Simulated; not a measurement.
Start from AlN in the wurtzite structure (space group P6_3mc, No. 186).

```cif
data_Al2N2
_chemical_formula_sum 'Al2 N2'
_space_group_name_H-M_alt 'P 1'
_space_group_IT_number 1
_cell_length_a 3.11361
_cell_length_b 3.11361
_cell_length_c 4.98319
_cell_angle_alpha 90.000
_cell_angle_beta 90.000
_cell_angle_gamma 120.000
loop_
_space_group_symop_operation_xyz
  'x, y, z'
loop_
_atom_site_label
_atom_site_type_symbol
_atom_site_fract_x
_atom_site_fract_y
_atom_site_fract_z
_atom_site_occupancy
Al1 Al 0.33333 0.66667 0.99641 1
Al2 Al 0.66667 0.33333 0.49641 1
N1 N 0.33333 0.66667 0.37839 1
N2 N 0.66667 0.33333 0.87839 1
```

Method: PBEsol, no SOC, earlier PAW set.

Before the change:

The volume per atom is 10.46 Å³ and the valence-band top at Γ is 0.00, -0.22, -0.22 eV. The band gap is 4.10 eV and the gap character comes out as direct at Γ.

It is then changed as follows: full substitution N → As; the structure is relaxed again.

**Question.** Estimate the effect on the volume per atom.

**Answer.** The volume per atom rises by 12.37 Å³ to 22.83 Å³.

**Question.** How does this affect the valence-band top at Γ?

**Answer.** The valence-band top at Γ (three highest levels, from the VBM) becomes 0.00, 0.00, -0.13 eV (base: 0.00, -0.22, -0.22 eV).

**Question.** What happens to the band gap?

**Answer.** The band gap shrinks by 2.46 eV, from 4.10 eV to 1.64 eV.

**Question.** Estimate the effect on the gap character.

**Answer.** The gap character changes from direct at Γ to indirect, Γ → L–M (20 % along).

No phonon test of stability was made. For AlAs in this form, whether it has been made was not checked. This is not the structure that AlAs has at room temperature and ambient pressure.
